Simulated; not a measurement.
Most stable of the computed structures of the (111)A surface of zinc-blende GaSb (Ga plane on top) against the chemical potentials. Δμ(H) counts from half an H2 molecule at 0 K; Δμ(Ga) runs from -0.32 eV (Sb-rich) to 0 (Ga-rich), a span set by the bulk's formation energy. Candidates: Ga trimer, 2x2; 2x2 with 2 H on 4 top atoms [spin start, no net moment]; 2x2 with 1 H on 4 top atoms; 2x2 Ga vacancy; 2x2 Sb adatom at H3 (3 Sb–Sb bonds broke); 2x2 Ga adatom at T1; 2x2 cell from a buckled start [spin start, no net moment]; 2x2 with 3 H on 4 top atoms; Sb trimer, 2x2; H on every top atom [spin start, no net moment]. Reservoirs: Ga: alpha gallium, Sb: rhombohedral Sb. These are constructed structures in small cells; real faces may alloy, dewet or reconstruct in larger ones, and not all known structures of the face are among them. Slabs of about 15 Å with all that they carry, Fermi-Dirac smearing of 0.025 eV. Bottom of the slabs: H caps. Relaxed from the named starts with such symmetry as they have, on meshes of like density; energies extrapolated to zero smearing; no spin-orbit coupling, no U. Spin-polarised runs, if any, are marked in brackets, and their order is one that fits the cell; the others ran without spin.

The numbers are results of PBE (plane waves to 420 eV, PAW), not measurements.

| Δμ(H) (eV) | Δμ(Ga) = -0.32 eV | Δμ(Ga) = -0.24 eV | Δμ(Ga) = -0.16 eV | Δμ(Ga) = -0.08 eV | Δμ(Ga) = 0.00 eV |
|---|---|---|---|---|---|
| -2.0 | Sb trimer, 2x2 | ___ | 2x2 Ga vacancy | 2x2 Ga vacancy | 2x2 Ga vacancy |
| -1.5 | Sb trimer, 2x2 | Sb trimer, 2x2 | 2x2 Ga vacancy | 2x2 Ga vacancy | 2x2 Ga vacancy |
| -1.0 | ___ | ___ | 2x2 Ga vacancy | 2x2 Ga vacancy | 2x2 Ga vacancy |
| -0.5 | Sb trimer, 2x2 | Sb trimer, 2x2 | 2x2 Ga vacancy | 2x2 Ga vacancy | 2x2 Ga vacancy |
| 0.0 | Sb trimer, 2x2 | 2x2 with 3 H on 4 top atoms | 2x2 with 3 H on 4 top atoms | 2x2 with 3 H on 4 top atoms | 2x2 with 3 H on 4 top atoms |

### Question
What belongs in the gaps?

### Answer

- -2.0, Δμ(Ga) = -0.24 eV: Sb trimer, 2x2
- -1.0, Δμ(Ga) = -0.32 eV: Sb trimer, 2x2
- -1.0, Δμ(Ga) = -0.24 eV: Sb trimer, 2x2
